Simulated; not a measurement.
Pyrite PtAs₂ was calculated with r²SCAN (plane waves, PAW).

Run with plane-wave cutoff 560 eV, 6×6×6 k mesh, Fermi–Dirac smearing 0.01 eV, scalar-relativistic PAW data made under PBE.

Shape and atoms are relaxed at each volume.

Pressure at four volumes; x = ln(V/18.085 Å³). One pressure is withheld.

```json
[
 {"V (Å³/atom)": "17.362", "x": "-0.0408", "P (GPa)": "6.90"},
 {"V (Å³/atom)": "18.085", "x": "0.0000", "P (GPa)": "0.00"},
 {"V (Å³/atom)": "18.447", "x": "0.0198", "P (GPa)": "-2.87"},
 {"V (Å³/atom)": "18.809", "x": "0.0393", "P (GPa)": "?"}
]
```

Pass a parabola P(x) through the three rows shown, estimate the bulk modulus and its pressure derivative near zero pressure, and predict the withheld pressure.

Slopes between the rows: (0.00 − (6.90))/(0.0000 − (-0.0408)) = -169.12 and (-2.87 − (0.00))/(0.0198 − (0.0000)) = -144.95 GPa. Their difference over the span 0.0606 is c = 24.17/0.0606 = 398.8 GPa, so P(x) = 6.90 + (-169.12)(x − (-0.0408)) + 398.8 (x − (-0.0408))(x − (0.0000)). At the middle row B = −dP/dx = −[-169.12 + 398.8 × 0.0408] = 152.8 GPa, and B′ = dB/dP = 2c/B = 5.2. At x = 0.0393 the parabola gives -5.39 GPa; the run gives -5.41 GPa. The Birch–Murnaghan fit to the energies at all volumes has B0 = 152 GPa and B′ = 5.1.

Spin–orbit coupling is not included.
